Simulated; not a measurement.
The (0001) surface of beta Si3N4 in its 1x1 cell (cut with top plane 4 N + 3 Si, bottom plane 4 N + 3 Si)

Computed with PBE (plane waves to 420 eV, PAW).

Slab: 42 atoms, N24Si18, 7.3 Å thick at the start (thin: gaps and levels are the slab's own); k 3x3x1, smearing 0.025 eV, dipole-corrected; all atoms relaxed; held to the start's symmetry, so lower structures may exist; no spin, no spin-orbit, no U.

The gap of the slab on its k-mesh is 2.15 eV, the highest filled level below the top vacuum level is 5.91 eV and the energy released by relaxation is 4.76 eV. The cost comes out as roughly 9 core-minutes.
